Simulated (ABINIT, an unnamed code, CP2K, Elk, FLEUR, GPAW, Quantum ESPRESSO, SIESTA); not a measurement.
# One structure in several programs: Li2O (Fm-3m, 3 atoms in the cell)

Self-consistent single point.

```
Li2O
1.0
    0.00000     2.28078     2.28078
    2.28078     0.00000     2.28078
    2.28078     2.28078     0.00000
Li O
2 1
Direct
  0.75000   0.75000   0.75000
  0.25000   0.25000   0.25000
  0.00000   0.00000   0.00000
```

All programs got the same cell, k-point mesh and kind of occupations (in the unnamed code's words: kpoints.mp_grid.grid = 6 6 6; scf.occupations.method = fermi_dirac; scf.occupations.width = 0.02 eV); potentials, basis and cutoffs are each program's usual ones.

```csv
code,model,pressure (GPa),gap on the mesh (eV),k-points,cutoff
FLEUR,"PBE, all-electron FLAPW (FLEUR), scalar-relativistic valence",–,5.088,16,Kmax 4.6 1/bohr
ABINIT,"PBE, norm-conserving pseudopotentials (PseudoDojo nc-sr-05 PBE standard)",3.40,5.082,16,1143 eV
Quantum ESPRESSO,"PBE, PseudoDojo standard norm-conserving (PBE) pseudopotentials",3.40,5.082,16,85 Ry
unnamed code,"PBE, default PAW files",3.26,5.066,16,default
Elk,"PBE, all-electron FP-LAPW, Elk's shipped species files, APW+lo basis with extra local orbitals",–,5.060,16,rgkmax 7.5
SIESTA,"GGA PBE, numerical atomic orbitals TZP, PseudoDojo PBE standard norm-conserving potentials (rewritten from UPF to PSML)",2.68,5.183,132,grid 300 Ry
CP2K,"PBE, GPW, DZVP-MOLOPT-SR-GTH basis, GTH-PBE potentials (GTH_POTENTIALS)",4.29,5.287,112,grid 450 Ry
GPAW,"PBE, GPAW PAW datasets PBE (gpaw-data 1.0.1)",–,5.044,16,900 eV
```

A dash marks a value that a program does not give, or that is left out as unsure.

Gaps are read on the mesh.

The spread over the programs that give each value: pressure within 1.61 GPa; gap on the mesh within 0.243 eV.

The starting cell comes from a database of computed structures (which also holds hypothetical and non-ambient phases and stackings), without a prior relaxation at this level. Its lattice was rescaled by a random factor within 2.5 % of one. On the unnamed code's run: In the base run, with a pressure of about 4 GPa the cell is away from its equilibrium volume at this level.

Why do the programs differ, and what cannot be compared?

Differences of this kind can come from the potentials, where these differ, and from what each basis and cutoff leave unconverged. The valence holds different numbers of electrons (FLEUR 8, ABINIT 12, Quantum ESPRESSO 12, the unnamed code 12, SIESTA 12, CP2K 12, GPAW 8). The zero of total energies and Fermi levels follows the potentials and each program's conventions, so they are not compared here. SIESTA and CP2K use small atom-centred bases, whose incompleteness enters pressures, forces and empty levels differently from a plane-wave cutoff. FLEUR and Elk treat all electrons, but the usual bases taken here (sphere radii, linearisation, local orbitals, empty states) were not tested for convergence, so the values are no reference for the others. The unnamed code's pressure is given at a fixed set of plane waves, as the other plane-wave codes print theirs; with its correction for the finite basis it is 3.56 GPa (the shift shows how far the cutoff is from converged). The pressure of GPAW is left out: its cutoff lies under the one at which its stress was checked. The programs reduce the same mesh by symmetry to different extents, which changes the work and not the result. In the gap, CP2K (by 0.21) lies more than 0.12 eV from the median of the plane-wave programs.

Keys are those of the unnamed code.
